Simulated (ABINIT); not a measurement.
## Worked example: self-consistent single point of Sr (Fm-3m, 1 atom in the cell) in ABINIT

Method: PBE, norm-conserving pseudopotentials (PseudoDojo nc-sr-05 PBE standard) (plane waves; ABINIT).

Input as run:

```
# Sr, PseudoDojo nc-sr-05 PBE standard
pp_dirpath "./"
pseudos "Sr.upf"
acell 3*1.0 Angstrom
rprim
         0.0000000000    3.0336050000    3.0336050000
         3.0336050000   -0.0000000000    3.0336050000
         3.0336050000    3.0336050000    0.0000000000
natom 1
ntypat 1
znucl 38
typat 1
xred    0.0000000000    0.0000000000    0.0000000000
ecut 925 eV
occopt 3
tsmear 0.00367493
nband 10
kptopt 1
ngkpt 8 8 8
nshiftk 1
shiftk 0 0 0
nstep 50
tolvrs 1.0e-10
prtwf 0
prtden 0
enunit 2
```

Output (repeated stretches shortened):

```
 Symmetries : space group Fm -3 m (#225); Bravais cF (face-center cubic)

 -outvars: echo values of preprocessed input variables --------
            acell      1.8897261329E+00  1.8897261329E+00  1.8897261329E+00 Bohr
             ecut      3.39931260E+01 Hartree
           enunit           2
              ixc     -101130
         kptrlatt        8    0    0      0    8    0      0    0    8
          kptrlen      6.48579004E+01
            natom           1
            nband          10
            ngfft          45      45      45
             nkpt          29
            nstep          50
             nsym          48
           ntypat           1
           occopt           3
            rprim      0.0000000000E+00  3.0336050000E+00  3.0336050000E+00
                       3.0336050000E+00 -0.0000000000E+00  3.0336050000E+00
                       3.0336050000E+00  3.0336050000E+00  0.0000000000E+00
          spgroup         225
           tolvrs      1.00000000E-10
           tsmear      3.67493000E-03 Hartree
            typat      1
            znucl       38.00000

== DATASET  1 ==================================================================

 Real(R)+Recip(G) space primitive vectors, cartesian coordinates (Bohr,Bohr^-1):
 R(1)=  0.0000000  5.7326826  5.7326826  G(1)= -0.0872192  0.0872192  0.0872192
 R(2)=  5.7326826  0.0000000  5.7326826  G(2)=  0.0872192 -0.0872192  0.0872192
 R(3)=  5.7326826  5.7326826  0.0000000  G(3)=  0.0872192  0.0872192 -0.0872192
 Unit cell volume ucvol=  3.7679376E+02 bohr^3
 Angles (23,13,12)=  6.00000000E+01  6.00000000E+01  6.00000000E+01 degrees

 getcut: wavevector=  0.0000  0.0000  0.0000  ngfft=  45  45  45
         ecut(hartree)=     33.993   => boxcut(ratio)=   2.06785

12 -101130 2 -1 1834                          pspcod,pspxc,lmax,lloc,mmax
     nproj     2     2     2

   1.28420471E+02                                ecore*ucvol(ha*bohr**3)

_setup2: Arith. and geom. avg. npw (full set) are    3567.002    3566.986

--- !BeginCycle
solver: {iscf: 7, nstep: 50, nline: 4, wfoptalg: 0, }
tolerances: {tolvrs: 1.00E-10, }
...

     iter   Etot(hartree)      deltaE(h)  residm     vres2
 ETOT  1  -34.227415149460    -3.423E+01 3.778E-02 1.356E+00
 ETOT  2  -34.234442535313    -7.027E-03 1.310E-02 6.479E-02
 ETOT  3  -34.234444543355    -2.008E-06 1.502E-03 2.020E-03
 ETOT  4  -34.234444621341    -7.799E-08 9.202E-04 1.812E-04
 ETOT  5  -34.234444628071    -6.730E-09 3.763E-04 2.541E-06
 ETOT  6  -34.234444628201    -1.300E-10 4.004E-04 4.195E-08
 ETOT  7  -34.234444628204    -3.325E-12 1.579E-04 5.143E-09
 ETOT  8  -34.234444628205    -7.461E-13 1.463E-04 5.925E-11

 At SCF step    8       vres2   =  5.93E-11 < tolvrs=  1.00E-10 =>converged.

 Cartesian components of stress tensor (hartree/bohr^3)
  sigma(1 1)=  5.92288671E-06  sigma(3 2)=  0.00000000E+00
  sigma(2 2)=  5.92288671E-06  sigma(3 1)=  0.00000000E+00
  sigma(3 3)=  5.92288671E-06  sigma(2 1)=  0.00000000E+00

 ----iterations are completed or convergence reached----

 reduced coordinates (array xred) for    1 atoms
       0.000000000000      0.000000000000      0.000000000000
 cartesian forces (eV/Angstrom) at end:
    1     -0.00000000000000    -0.00000000000000    -0.00000000000000
 frms,max,avg= 0.0000000E+00 0.0000000E+00   0.000E+00  0.000E+00  0.000E+00 e/A
 length scales=  1.889726132886  1.889726132886  1.889726132886 bohr
              =  1.000000000000  1.000000000000  1.000000000000 angstroms
 Fermi (or HOMO) energy (hartree) =   0.14928   Average Vxc (hartree)=  -0.27320
 Eigenvalues (hartree) for nkpt=  29  k points:
 kpt#   1, nband= 10, wtk=  0.00195, kpt=  0.0000  0.0000  0.0000 (reduced coord)
  -1.19556   -0.52994   -0.52994   -0.52994    0.01748    0.23650    0.23650    0.23650
   0.28961    0.28961
      occupation numbers for kpt#   1
   2.00000    2.00000    2.00000    2.00000    2.00000    0.00000    0.00000    0.00000
   0.00000    0.00000
 prteigrs : prtvol=0 or 1, do not print more k-points.

 Fermi (or HOMO) energy (eV) =   4.06211   Average Vxc (eV)=  -7.43410
 Eigenvalues (   eV  ) for nkpt=  29  k points:
 kpt#   1, nband= 10, wtk=  0.00195, kpt=  0.0000  0.0000  0.0000 (reduced coord)
 -32.53280  -14.42034  -14.42034  -14.42034    0.47575    6.43545    6.43545    6.43545
   7.88063    7.88063
 prteigrs : prtvol=0 or 1, do not print more k-points.

--- !EnergyTerms
comment             : Components of total free energy in Hartree
kinetic             :  9.07988722164834E+00
hartree             :  6.98249918165501E+00
xc                  : -8.31038530243057E+00
Ewald energy        : -1.99944003434009E+01
psp_core            :  3.40824308385988E-01
local_psp           : -2.73778959715856E+01
non_local_psp       :  5.04649396568804E+00
internal            : -3.42329769400397E+01
'-kT*entropy'       : -1.46768816551852E-03
total_energy        : -3.42344446282052E+01
total_energy_eV     : -9.31566614012007E+02
band_energy         : -5.37612889111461E+00
...

-Cartesian components of stress tensor (GPa)         [Pressure= -1.7426E-01 GPa]
- sigma(1 1)=  1.74257314E-01  sigma(3 2)=  0.00000000E+00
- sigma(2 2)=  1.74257314E-01  sigma(3 1)=  0.00000000E+00
- sigma(3 3)=  1.74257314E-01  sigma(2 1)=  0.00000000E+00

 Calculation completed.
```

The run converged in 8 iterations.

The starting cell comes from a database of computed structures (which also holds hypothetical and non-ambient phases and stackings), without a prior relaxation at this level.

Cost on one core of a shared machine: roughly 40 s.
